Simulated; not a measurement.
Structures of equal composition on the (111) surface of silicon: C on one of 1 surface atoms, no caps; C on one of 1 atoms under the surface, no caps. The slabs share one bottom face, and each structure is named by its start. These are constructed structures in small cells; real faces may alloy, dewet or reconstruct in larger ones, and not all known structures of the face are among them. Slabs of about 12 Å, Fermi-Dirac smearing of 0.025 eV. Bottom of the slabs: built like the top, H on every dangling bond, free. Relaxed from the named starts with such symmetry as they have, on meshes of like density; energies extrapolated to zero smearing; spin only where a row says so; no spin-orbit coupling, no U. Brackets mark spin-polarised runs, whose order is one that fits the cell.

These are PBE (plane waves to 420 eV, PAW) values and carry that method's errors.

Problem. Order them by energy per 1x1 cell (lowest first) at the level PBE.

Solution. C on one of 1 atoms under the surface, no caps (0.000 eV [spin, 0.8 μB a cell], no gap on the mesh), C on one of 1 surface atoms, no caps (0.310 eV [spin, 1.0 μB a cell], no gap on the mesh)
